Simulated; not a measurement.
Worked calculations on one periodic cell of amorphous alumina (Al24O36): Al24O36, 60 atoms, volume 654.2 Å³, made by a melt-quench on the CHGNet potential and relaxed with DFT. O atoms were pushed apart under 1.9 Å during the dynamics, to hinder bonds among them. It is a model cell: composition and starting density were chosen by hand, and all elements were melted together. Cycles of charging were run to anneal it. The numbers are results of PBE, scalar-relativistic without spin-orbit coupling (plane waves to 420 eV, PAW), not measurements. Sampling: a 2×2×2 Γ-centred mesh; Fermi-Dirac width 0.02 eV; no spin polarisation. Its volume was relaxed, its shape was held as a cube, and it stands at a mean pressure of 0.1 GPa with stress components up to 1.7 GPa; the relaxation ran on the zone centre alone. Its density went from a set 2.97 to 3.11 g/cm³. The cell is small and was quenched far faster than a real film, so it is one sample of the glass.

Q: Count formal charges (Al +3, O -2). What does the count lead one to expect at the Fermi level, and what does the calculation give?

A: 24 × (+3) + 36 × (-2) = 0. The charges balance, so the anion-derived valence states can be full and a gap can open. On this mesh the highest filled and lowest empty level lie 3.45 eV apart, the PBE gap of this cell, with a localised state at one edge or both.

Four energies for an added electron at PBE on the zone centre alone (charged cells in a uniform background, spin-polarised): neutral at the neutral geometry -33406.832 eV; charged at the neutral geometry -33398.165 eV; charged and relaxed -33398.193 eV; neutral at the charged geometry -33406.800 eV.

Q: Find the two relaxation energies and their sum, the reorganisation energy.

A: On charging: -33398.165 − (-33398.193) = 0.028 eV. On discharging: -33406.800 − (-33406.832) = 0.032 eV. The sum is 0.060 eV. The carrier's level spreads over 52 of the 60 atoms' worth, more than a fifth of the atoms or a third of the atoms of its main element (six at least), and the sum is small, so it counts as a band carrier, whose relaxation energy shrinks as the cell grows. PBE's self-interaction favours spread-out carriers, so a hybrid can localise more.

Four energies for a hole at PBE on the zone centre alone (charged cells in a uniform background, spin-polarised): neutral at the neutral geometry -33406.832 eV; charged at the neutral geometry -33411.932 eV; charged and relaxed -33412.205 eV; neutral at the charged geometry -33405.935 eV.

Q: Find the two relaxation energies and their sum, the reorganisation energy.

A: On charging: -33411.932 − (-33412.205) = 0.273 eV. On discharging: -33405.935 − (-33406.832) = 0.897 eV. The sum is 1.170 eV. The carrier's level spreads over 3 of the 60 atoms' worth, so it counts as localised, most on one O atom with neighbours Al 1.76 Å, Al 1.82 Å (neutral geometry). The values are uncorrected: the image energy of a point charge in this cell, 2.84 × 14.40 / (2 × 8.7) = 2.4 eV before screening, is screened by electrons alone at the fixed geometry and by ions too after relaxing, and the carrier can be spread before it relaxes, so each term can be off by up to that value times 1/ε∞, some tenths of an eV. PBE's self-interaction favours spread-out carriers, so a hybrid can localise more.
